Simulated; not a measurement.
```xyz
7
Lattice="3.2855 0.0000 0.0000 -1.6427 2.8453 0.0000 0.0000 0.0000 31.9400" Properties=species:S:1:pos:R:3 pbc="T T T"
Se     1.6427     0.9484     9.2775
W      0.0000     1.8969    10.9609
Se     1.6427     0.9484    12.6821
Mg     0.0000     1.8969    15.1921
Mg     1.6427     0.9484    17.6405
Mg     0.0000     1.8969    20.0893
Mg     1.6427     0.9484    22.5976
```

Methods: PBE+D3(BJ) (plane waves to 420 eV, PAW); PBE (plane waves to 420 eV, PAW); r2SCAN (plane waves to 500 eV, PAW). Geometries and values that name no level are of the first. Scalar-relativistic, without spin–orbit coupling; with elements this heavy it can move edges by tenths of an eV. Its k-point mesh 15×15×1, Fermi–Dirac width 0.05 eV. A dipole correction is on.

Problem. Name the layers and their stacking, and give its binding and band alignment.

Solution. Mg-slab (1×1) on WSe2 (1×1), started at parallel, no shift (WSe2 trigonal-prismatic (1H); facing atoms over hollows or bridges; layers strained to one cell); the local minimum reached from a spacing of 2.9 Å, and another start can end elsewhere.
The step of the vacuum level across the stack (top less bottom) comes out as -0.38 eV. The in-plane strain of Mg-slab against the same thin slab relaxed alone comes out as +6.4 % and the interaction energy of the frozen layers is -36.1 meV/Å². The interaction energy without the D3 term at this geometry is +1.6 meV/Å². The interaction energy at r2SCAN, without a dispersion term, at this geometry is +2.4 meV/Å². The spacing and interaction energy when relaxed at plain PBE (a flat surface, so the spacing is loose) is 3.6 Å and -3.3 meV/Å². The work functions of the lower and upper faces is 3.91 and 3.53 eV, the estimate of the barrier from a rigid shift of the sheet's edges is withheld, since binding this strong or this close can mix the sheet's bands with the metal's and the work function of the free Mg-slab face comes out as 3.80 eV. The electron barrier by the Schottky–Mott rule, from the layers frozen as in the stack comes out as 0.37 eV.
